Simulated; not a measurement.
Base system: Ga₂O₃ in the corundum structure (space group R-3c, No. 167; a = 5.058 Å, c = 13.623 Å (hexagonal axes)). Axes: x lies along a and z along c of the hexagonal cell.

Calculations: DFT with PBE, PAW potentials and a 420 eV plane-wave cutoff, spin-orbit coupling left out.

For the base:

- Band gap = 2.40 eV

Perturbation: a pure shear with ε_xz = ε_zx = 0.0160; the atoms relax in the strained cell.

Q: What happens to the band gap and stress?

A: The band gap stays essentially unchanged (2.40 eV against 2.41 eV); the stress (xx, yy, zz, yz, xz, xy; compression positive) amounts to (0.23, 0.15, 0.26, -0.02, -2.27, -0.54) GPa.

No phonon test of stability was made.
